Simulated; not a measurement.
# Response to strain in YN

Consider YN in the rock salt structure (space group Fm-3m, No. 225; a = 4.906 Å). Axes: x, y, z lie along the cube axes.

Strains are applied to the cell and any free atomic positions relax; under biaxial strain the out-of-plane vector relaxes too.

Levels (PAW): PBE (420 eV, scalar-relativistic without spin-orbit coupling); PBEsol (420 eV, no spin-orbit coupling).

The base cell above is that of PBE; each level relaxes its own structures.

Notes on the quantities. pressure: mean of the normal stresses, compression positive.

```csv
case,"pressure, PBE","pressure, PBEsol"
"biaxial strain −3.46 %, plane normal [110], relaxed out of plane",9.3 GPa,9.9 GPa
isotropic strain +4.92 %,-16.90 GPa,[?]
uniaxial strain ε_xx = −2.13 %,3.8 GPa,4.0 GPa
uniaxial strain ε_yy = −5.35 %,11.1 GPa,[?]
```

Complete the table.


- isotropic strain +4.92 %, pressure, PBEsol: -18.18 GPa
- uniaxial strain ε_yy = −5.35 %, pressure, PBEsol: 11.9 GPa

The two levels differ by at most about 1.3 GPa. They put the cases in the same order.

All cases were solved on a 12×12×12 k-mesh for the two-atom cell. No phonon test of stability was made. The base started in P3_121 and relaxed to Fm-3m at this level. All final runs are without spin polarisation.
